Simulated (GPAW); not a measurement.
A short convergence ladder for CrW (Cmm2, 2 atoms in the cell)

```
CrW
1.0
    1.53661    -2.20218     0.00000
    1.53661     2.20218     0.00000
    0.00000     0.00000     4.23919
Cr W
1 1
Direct
  0.00000   0.00000   0.01179
  0.50000   0.50000   0.50000
```

Base method: PBEsol, GPAW PAW datasets PBEsol (made by gpaw-setup) (plane waves; GPAW).

Base settings: mode = pw; ecut = 850 eV; xc = PBEsol; kpts = 5 5 3; mesh shift (steps) = 0 0 0; occupations.name = methfessel-paxton; occupations.width = 0.1 eV; occupations.order = 0; nbands = -6; convergence.forces = 0.001 eV/Å.

**The relaxed cell against the cutoff**

On CrW (Cmmm, 2 atoms in the cell): atoms on their sites.

In this ladder: convergence.density = 1e-05 e/electron; optimizer = BFGS; fmax = 0.05 eV/Å.

The mesh stays at the base's, so the ladder's end is converged at best in this setting alone.

Only quantities that move along the ladder and can be compared are tabulated.

| ecut | relaxed volume (Å³/atom) | relaxation steps |
|---|---|---|
| 425 eV | 13.639 | 4 |
| 510 eV | 13.678 | 4 |
| 595 eV | 13.669 | 4 |
| 720 eV | 13.666 | 4 |
| 850 eV | 13.676 | 4 |
| 1020 eV | 13.681 | 4 |
| 1275 eV | 13.681 | 4 |
| 1700 eV | 13.682 | 4 |

Coarsest ecut that holds the relaxed volume within 0.014 Å³/atom of the last step, with all finer ones: 850 eV; the step before is off by 0.015 Å³/atom.

At the lowest cutoff the cell relaxes to a volume 0.3 % smaller than at the highest.

On the base run: the starting cell comes from a database of computed structures (which also holds hypothetical and non-ambient phases and stackings), without a prior relaxation at this level. Its lattice was rescaled by up to half a per cent. One atom was moved a little off its site on purpose. Spin polarisation is off. Without a gap this mesh is coarse (it stands for a supercell whose shortest vector is 13 Å).
